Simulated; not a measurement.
A short convergence ladder for La2O3 (P3m1, 5 atoms in the cell)

```yaml
crystal:
  lattice:
    - [1.97985, -3.42920, 0.00000]
    - [1.97985, 3.42920, 0.00000]
    - [0.00000, 0.00000, 6.16065]
  atoms:
    - { symbol: La, position: [0.33333, 0.66667, 0.25512] }
    - { symbol: La, position: [0.66667, 0.33333, 0.75300] }
    - { symbol: O, position: [0.00000, 0.00000, 0.00000] }
    - { symbol: O, position: [0.33333, 0.66667, 0.64700] }
    - { symbol: O, position: [0.66667, 0.33333, 0.35300] }
```

Base method: PBE (plane waves, PAW).

Base settings: basis.ecutwfc = 30.9 Ry; kpoints.mp_grid.grid = 7 7 4; hamiltonian.xc = pbe; hamiltonian.pseudopotentials = {kind: paw} (the program's default PAW files); scf.occupations.method = fermi_dirac; scf.occupations.width = 0.0037 Ry.

**The width of Fermi-Dirac smearing**

The mesh stays at the base's, so the ladder's end is converged at best in this setting alone.

Only quantities that move along the ladder and can be compared are tabulated.

```tsv
scf.occupations.width	free energy less the last step's (meV/atom)	pressure (GPa)	largest difference of a force vector from the last step's (eV/Å)	gap on the mesh (eV)
0.0735 Ry	-338.24	6.49	0.203	4.239
0.0367 Ry	-14.02	0.41	0.025	3.824
0.0147 Ry	-0.01	-0.14	0.000	3.759
0.0073 Ry	0.00	-0.14	0.000	3.759
0.0015 Ry	0.00	-0.14	0.000	3.759
```

Widest scf.occupations.width that holds the pressure within 1 GPa of the last step, with all finer ones: 0.0367 Ry; the step before is off by 6.6 GPa.

Widest scf.occupations.width that holds the gap on the mesh within 0.05 eV of the last step, with all finer ones: 0.0147 Ry; the step before is off by 0.065 eV.

Widest scf.occupations.width that holds the forces within 0.005 eV/Å of the last step, with all finer ones: 0.0147 Ry; the step before is off by 0.025 eV/Å.

On the base run: the starting cell has typed, rounded lattice constants, without a prior relaxation at this level. Its lattice was rescaled by up to half a per cent. One atom was moved a little off its site on purpose. The program's pressure includes its estimate of the finite-basis (Pulay) stress. Another mesh or the band path of this cell gives a smaller gap, so this value is not converged in the mesh.

Keys are those of the program.
